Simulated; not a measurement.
One hop of interstitial Li in alpha quartz, charge +1 (Li moves farthest, from the lowest site run), by climbing-image NEB in supercells of different size; both cells have the same k-point divisions, so the larger one is sampled more densely. Computed with PBE, PAW (plane waves to 420 eV). Static nuclei, no finite-size correction. Saddle orders were checked for a part of the study's bands only and are not shown. Charge states are imposed.

```csv
Cell and mesh,Hop (Å),Neighbours at the saddle,Barrier (eV)
"72 sites, 2×2×2 shifted along c, single points at the band's geometries",1.82,"2 O at 1.93, O at 2.17, O at 2.17 Å",0.13
"243 sites, 2×2×2 shifted along c, single points at the band's geometries",1.84,"2 O at 1.92, 2 O at 2.18 Å",?
```

What belongs in the gaps?


- 243 sites, 2×2×2 shifted along c, single points at the band's geometries, Barrier (eV): 0.14

From the smallest to the largest cell the barrier changes by +0.01 eV.
